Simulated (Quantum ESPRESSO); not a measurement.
Input and output of a self-consistent single point for Sr₃Mg (Fm-3m, 4 atoms in the cell) (Quantum ESPRESSO).

Method of the run: PBEsol, PseudoDojo standard norm-conserving (PBESOL) pseudopotentials (plane waves; Quantum ESPRESSO 7.5).

The change in words: lattice scaled by 0.985; ecutwfc: 85 Ry → 51 Ry. Reference geometry:
```
CELL_PARAMETERS angstrom
      0.00000     4.44593     4.44593
      4.44593     0.00000     4.44593
      4.44593     4.44593     0.00000
ATOMIC_POSITIONS crystal
  Sr 0.50000 0.50000 0.50000
  Sr 0.75000 0.75000 0.75000
  Sr 0.25000 0.25000 0.25000
  Mg 0.00000 0.00000 0.00000
```

Reference input (self-consistent single point, DFT, PBEsol, plane waves, PseudoDojo standard norm-conserving (PBESOL) pseudopotentials): ecutwfc = 85 Ry; occupations = smearing; smearing = marzari-vanderbilt; degauss = 0.0073499 Ry; potentials = {Sr: Sr.upf, Mg: Mg.upf}; K_POINTS = automatic 5 5 5 0 0 0; conv_thr = 1e-09 Ry. This run's input differs from it in these lines:

```diff
@@ -12,3 +12,3 @@
    ntyp = 2,
-   ecutwfc = 85,
+   ecutwfc = 51,
    occupations = 'smearing',
@@ -24,5 +24,5 @@
 CELL_PARAMETERS angstrom
-   0.0000000000     4.4459300000     4.4459300000
-   4.4459300000     0.0000000000     4.4459300000
-   4.4459300000     4.4459300000     0.0000000000
+   0.0000000000     4.3792410000     4.3792410000
+   4.3792410000     0.0000000000     4.3792410000
+   4.3792410000     4.3792410000     0.0000000000
 ATOMIC_POSITIONS crystal
```

Log, with long lists cut:

```
     Self-consistent Calculation

     iteration #  1     ecut=    51.00 Ry     beta= 0.70

     Threshold (ethr) on eigenvalues was too large:
     Diagonalizing with lowered threshold

     total energy              =    -323.56322285 Ry
     estimated scf accuracy    <       0.02628066 Ry

     iteration #  2     ecut=    51.00 Ry     beta= 0.70

     total energy              =    -323.56741397 Ry
     estimated scf accuracy    <       0.00373184 Ry

     iteration #  3     ecut=    51.00 Ry     beta= 0.70

     total energy              =    -323.56812371 Ry
     estimated scf accuracy    <       0.00056953 Ry

   [... 3 blocks of this kind left out ...]

     iteration #  7     ecut=    51.00 Ry     beta= 0.70

     total energy              =    -323.56825256 Ry
     estimated scf accuracy    <          2.5E-09 Ry

     iteration #  8     ecut=    51.00 Ry     beta= 0.70
     End of self-consistent calculation

     the Fermi energy is     5.8014 ev

!    total energy              =    -323.56825256 Ry
     estimated scf accuracy    <          2.5E-10 Ry
     smearing contrib. (-TS)   =      -0.00076998 Ry
     internal energy E=F+TS    =    -323.56748258 Ry

     convergence has been achieved in   8 iterations

     Forces acting on atoms (cartesian axes, Ry/au):

     atom    1 type  1   force =     0.00000000    0.00000000   -0.00000000
   [... zero for the other atoms too ...]

     Total force =     0.000000     Total SCF correction =     0.000000

          total   stress  (Ry/bohr**3)                   (kbar)     P=     -173.54
  -0.00117970   0.00000000   0.00000000         -173.54        0.00        0.00
   0.00000000  -0.00117970   0.00000000            0.00     -173.54        0.00
   0.00000000   0.00000000  -0.00117970            0.00        0.00     -173.54

   JOB DONE.
```

The run converged in 8 iterations. Against the reference run the free energy goes up by 762 meV/atom and the pressure goes from -0.78 to -17.35 GPa. Both shifts are mostly artefacts of the cutoff, as 51 Ry is too low for these potentials: the incomplete basis raises the energy and adds a spurious negative (Pulay) stress. Compression alone would raise the pressure.

The starting cell comes from a database of computed structures (which also holds hypothetical and non-ambient phases and stackings), without a prior relaxation at this level. For this run, on top of that: lattice scaled by 0.985.
